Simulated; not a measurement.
## How the smallest direct gap on the k points sampled of fluorite ZrO2 (high-temperature phase) moves with the method

No measured value is used here.

```json
[
 {"level (code)": "LDA+SOC", "value (eV)": "(withheld)", "cell (Å³/atom)": "10.99"},
 {"level (code)": "BLYP", "value (eV)": "3.87", "cell (Å³/atom)": "10.99"},
 {"level (code)": "RPBE", "value (eV)": "3.88", "cell (Å³/atom)": "10.99"},
 {"level (code)": "r²SCAN+SOC", "value (eV)": "4.29", "cell (Å³/atom)": "10.99"},
 {"level (code)": "PBE0", "value (eV)": "(withheld)", "cell (Å³/atom)": "10.99"},
 {"level (code)": "r²SCAN0", "value (eV)": "6.47", "cell (Å³/atom)": "10.99"},
 {"level (code)": "Hartree–Fock", "value (eV)": "13.90", "cell (Å³/atom)": "11.07"}
]
```

### Question
Complete the blanks.

### Answer

- LDA+SOC, value (eV): 3.66
- PBE0, value (eV): 6.13

At these levels the smallest gap is indirect and lower: LDA+SOC 3.25, BLYP 3.41, RPBE 3.41, r²SCAN+SOC 3.89, PBE0 5.73, r²SCAN0 6.12 eV. Computed values are for a static lattice. Spin–orbit coupling is included only where a level's name says +SOC; with heavier elements it mostly lowers gaps and can invert bands.  LDA+SOC, BLYP, RPBE, r²SCAN+SOC, PBE0, r²SCAN0, Hartree–Fock: symmetry holds this phase in the static calculation, where it need not be a minimum. Values are at a cell published in a first-principles study; Hartree–Fock at the level's own equilibrium cell. Cutoffs and k meshes differ between the levels. The program's density-functional and Hartree–Fock values are scalar-relativistic unless marked +SOC, with PAW data made under PBE.
